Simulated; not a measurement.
For zinc-blende MgSe (model structure), PBEsol (PAW) gives:

- equilibrium lattice constant a = 5.937 Å
- formation enthalpy = -1.213 eV/atom

**Question.** What does r²SCAN (plane waves, PAW) give for the same quantities?

**Answer.** 
- lattice constant a: 5.947 Å (increases by 0.2 %)
- formation enthalpy: -1.468 eV/atom (moves by -0.255 eV/atom)

Changes are worked out from the printed values.

Unless a cell is named, each level is at its own relaxed cell (PBEsol 26.16, r²SCAN 26.29 Å³/atom).

The program's density-functional and Hartree–Fock values are scalar-relativistic unless marked +SOC, with PAW data made under PBE.

A model structure was made by putting elements into a prototype or built by hand; it is no filed structure, need not be a known phase, and can be a saddle point held by its symmetry.
